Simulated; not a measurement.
Take HfO2 in the fluorite structure (space group Fm-3m, No. 225; a = 5.098 Å) as the base. Axes: x, y, z lie along the cube axes.

Method: DFT with PBE, PAW potentials and a 420 eV plane-wave cutoff, without spin-orbit coupling.

Before the change:

The smallest direct gap is 3.75 eV. The shortest interatomic distance is 2.207 Å and the electron mass comes out as 1.2 mₑ along k, 0.74 mₑ across (at X). The band gap comes out as 3.75 eV.

Modification: the cell is compressed by 2.00 % along z with no lateral relaxation; the atoms relax in the strained cell.

Question: How does this affect the smallest direct gap?

Answer: The smallest direct gap drops by 0.103 eV (3.75 eV → 3.64 eV).

Question: What happens to the shortest interatomic distance?

Answer: The shortest interatomic distance falls by 0.0146 Å to 2.193 Å.

Question: What does the calculation give for the hole mass after the change?

Answer: The hole mass is 0.29 mₑ along k, 2.8 mₑ across (at X).

Question: Estimate the effect on the electron mass.

Answer: The electron mass goes from 1.2 mₑ along k, 0.74 mₑ across (at X) to 1.2 mₑ along k, 0.72 mₑ across (at X).

Question: What does the calculation give for the band gap after the change?

Answer: The band gap shrinks by 0.112 eV, from 3.75 eV to 3.63 eV.

With Hf present, leaving out spin-orbit coupling can change the band edges. Masses are band curvatures over ±0.01 Å⁻¹ around the edge. Along k means along the line from Γ to the band edge. No phonon test of stability was made. This is not the structure that HfO2 has at room temperature and ambient pressure.
